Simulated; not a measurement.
ZnSiP2, response to strain

Consider ZnSiP2 in the chalcopyrite structure (space group I-42d, No. 122; a = 5.353 Å, c = 10.446 Å). Axes: x, y, z lie along a, b, c of the conventional cell.

Strains are applied to the cell and any free atomic positions relax; under biaxial strain the out-of-plane vector relaxes too.

Method: PBEsol (PAW, no spin-orbit coupling), earlier PAW set.

For the base:

The band gap is 1.16 eV.

Q: The aim is a band gap between 0.79 eV and 0.86 eV. Which of these changes reaches it?
(A) tensor shear ε_xz = −0.95 %
(B) biaxial strain +1.13 %, plane normal [001], relaxed out of plane
(C) biaxial strain +3.25 %, plane normal [001], relaxed out of plane

A: C, biaxial strain +3.25 %, plane normal [001], relaxed out of plane. It gives 0.83 eV; biaxial strain +1.13 %, plane normal [001], relaxed out of plane gives 1.03 eV; tensor shear ε_xz = −0.95 % gives 1.12 eV. Changes not listed may reach it too

Stability against distortions was not tested.
